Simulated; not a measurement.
By PBEsol, the system below comes out a metal.

A figure of merit of an interconnect metal is its ballistic conductance per area.

Given:

```
CELL_PARAMETERS angstrom
      4.02416     0.00000     0.00000
     -2.01208     3.48502     0.00000
      2.01208     1.16167     1.64286
ATOMIC_POSITIONS crystal
  Al 0.00000 0.00000 0.00000
  Fe 0.00000 0.50000 0.50000
```

The cell is taken as given.

Signs of the converged moments (0: under 0.4 μB), in the order of the atoms: 0 +.

The current flows along the normal of the first two printed cell vectors, the (111) plane of the conventional cell. No spin-orbit coupling; the value is a mean over 0.1 eV about the Fermi level. The run is spin-polarised; the ferromagnetic order is imposed and was not compared with others. Measured, ordered FeAl shows no ferromagnetism, so the moment and the spin polarisation are those of the functional.

Compute, with PBEsol, the ballistic conductance per area.

1.3 × 10¹⁵ S/m² for both spins, 0.29 from spin up and 0.98 from spin down (polarisation -54 %).
